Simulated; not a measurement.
A stack in vacuum: 3 layers of PtSe2, started at parallel, no shift (PtSe2 octahedral (1T); facing atoms over hollows or bridges).

Levels used, each named beside its values: PBE+D3(BJ) (plane waves to 420 eV, PAW); PBE+D3(BJ) with spin-orbit coupling (plane waves to 420 eV, PAW). Geometries and values that name no level are of the first. Values not marked SOC have no spin–orbit coupling; PBE gaps are too small against experiment. Its k-point mesh 9×9×1, Fermi–Dirac width 0.01 eV. The in-plane lattice constant was held at 3.707 Å and only the atoms were relaxed. Band edges between the sampled k-points could make the gaps smaller. A dipole correction is on.

Task: Predict its spacing and gap.

Result: gap between facing atomic planes: 2.35, 2.35 Å
step of the vacuum level across the stack (top less bottom): zero by inversion symmetry (computed within 0.01 eV)
bonding between the layers: van der Waals with some covalent character between the facing Se planes; each sheet keeps its 1T structure
PBE gap over the mesh and listed points off it: 0.11 eV, indirect (lowest direct gap 0.80 eV)
valence and conduction edges under the vacuum level of the lower face: 4.64 and 4.53 eV
PBE+SOC gap at the same geometry: 0.05 eV
